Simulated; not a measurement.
## What Se → Pt does to ZnSe

The reference is ZnSe in the zinc blende structure (space group F-43m, No. 216; a = 5.733 Å).

Perturbation: Pt takes the place of Se on all its sites, then cell and atoms are relaxed.

All numbers come from PBE/PAW, without spin-orbit coupling. k-mesh 14×14×14 (Γ-centred); smearing 0.05 eV (Fermi–Dirac), for the changed cell.

```json
[
 {"quantity": "volume per atom", "base": "23.55 Å³", "changed": "22.77 Å³", "shift": "-0.78 Å³"},
 {"quantity": "lattice parameter a", "base": "573.3 pm", "changed": "566.9 pm", "shift": "-6.4 pm"},
 {"quantity": "space group", "base": "F-43m (No. 216)", "changed": "F-43m (No. 216)", "shift": "–"},
 {"quantity": "shortest interatomic distance", "base": "248.2 pm", "changed": "245.5 pm", "shift": "-2.78 pm"},
 {"quantity": "band gap", "base": "1.15 eV", "changed": "zero", "shift": "–"}
]
```

Final structure:

```
CELL_PARAMETERS angstrom
      0.00000     2.83442     2.83442
      2.83442     0.00000     2.83442
      2.83442     2.83442     0.00000
ATOMIC_POSITIONS crystal
  Pt 0.25000 0.25000 0.25000
  Zn 0.00000 0.00000 0.00000
```

Cost of the whole job for the changed cell (relaxation, final SCF and bands): very roughly 90 core-seconds.

Spin-orbit coupling, missing from the scalar runs, can matter with Pt. Stability against distortions was not tested. As relaxed here, ZnPt is a hypothetical phase, not in the database extracts checked. All final runs are without spin polarisation.
